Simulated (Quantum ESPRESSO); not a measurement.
Short convergence ladders for AlN (P6_3mc, 4 atoms in the cell)

```xyz
4
Lattice="1.5472 -2.6799 0.0000 1.5472 2.6799 0.0000 0.0000 0.0000 4.9551" Properties=species:S:1:pos:R:3 pbc="T T T"
Al     1.5472    -0.8933     2.4775
Al     1.5472     0.8933     0.0000
N      1.5472    -0.8933     4.3704
N      1.5472     0.8933     1.8928
```

Base method: PBE, PseudoDojo standard norm-conserving (PBE) pseudopotentials (plane waves; Quantum ESPRESSO 7.5).

Base settings: ecutwfc = 85 Ry; occupations = smearing; smearing = fd; degauss = 0.0036749 Ry; potentials = {Al: Al.upf, N: N.upf}; K_POINTS = automatic 9 9 5 0 0 0; conv_thr = 1e-08 Ry.

Core times come from one kind of shared machine, to one figure; runs under 30 s give none.

**Zone-centre phonons against the cutoff**

In this ladder: occupations = fixed; smearing = default; degauss = default; nbnd = 14; ph.x.tr2_ph = 1e-14; ph.x.fildyn = dyn.G; ph.x.epsil = true; dynmat.x.fildyn = dyn.G; dynmat.x.asr = crystal.

The mesh stays at the base's, so the ladder's end is converged at best in this setting alone.

Frequencies are those of the unrelaxed cell, without the LO-TO term of polar crystals.

Only quantities that move along the ladder and can be compared are tabulated.

```tsv
ecutwfc	highest zone-centre frequency (cm⁻¹)	lowest optical frequency (cm⁻¹)	mean ε∞	core time / last (rough)
42 Ry	717.1	231.1	4.496	0.3
59 Ry	731.6	236.1	4.445	0.6
72 Ry	736.5	236.8	4.442	0.7
85 Ry	736.1	236.5	4.442	1
```

Coarsest ecutwfc that holds the mean ε∞ within 0.05 of the last step, with all finer ones: 59 Ry; the step before is off by 0.054.

Coarsest ecutwfc that holds the highest zone-centre frequency within 2 cm⁻¹ of the last step, with all finer ones: 72 Ry; the step before is off by 4.5 cm⁻¹.

Coarsest ecutwfc that holds the lowest optical frequency within 2 cm⁻¹ of the last step, with all finer ones: 59 Ry; the step before is off by 5.4 cm⁻¹.

**The force threshold of a relaxation**

On AlN (P3m1, 4 atoms in the cell): one atom moved by 0.15 angstrom.

In this ladder: calculation = relax; tprnfor = default; tstress = default.

The mesh stays at the base's, so the ladder's end is converged at best in this setting alone.

Only quantities that move along the ladder and can be compared are tabulated.

```csv
forc_conv_thr,largest force left (eV/Å),relaxation steps
0.0078 Ry/bohr,0.0212,3
0.0019 Ry/bohr,0.0212,3
0.00078 Ry/bohr,0.0084,4
3.9e-05 Ry/bohr,0.0008,5
```

Coarsest forc_conv_thr in the ladder that leaves no force above 0.01 eV/Å: 0.00078 Ry/bohr; the step before leaves 0.0212 eV/Å.

**The dielectric constant against the mesh**

In this ladder: occupations = fixed; smearing = default; degauss = default; nbnd = 14; ph.x.tr2_ph = 1e-14; ph.x.trans = false; ph.x.epsil = true; ph.x.zeu = true.

Only quantities that move along the ladder and can be compared are tabulated.

```csv
K_POINTS,largest Born charge (mean of the diagonal) (e),mean ε∞
automatic 3 3 2 0 0 0,2.676,5.179
automatic 5 5 3 0 0 0,2.568,4.558
automatic 8 8 4 0 0 0,2.554,4.443
automatic 12 12 7 0 0 0,2.554,4.441
```

Coarsest K_POINTS that holds the largest Born charge (mean of the diagonal) within 0.005 e of the last step, with all finer ones: automatic 8 8 4 0 0 0; the step before is off by 0.014 e.

Coarsest K_POINTS that holds the mean ε∞ within 0.01 of the last step, with all finer ones: automatic 8 8 4 0 0 0; the step before is off by 0.12.

On the base run: the starting cell has typed, rounded lattice constants, without a prior relaxation at this level. Its lattice was rescaled by up to half a per cent. In the base run, with a pressure of about 7 GPa the cell is away from its equilibrium volume at this level.
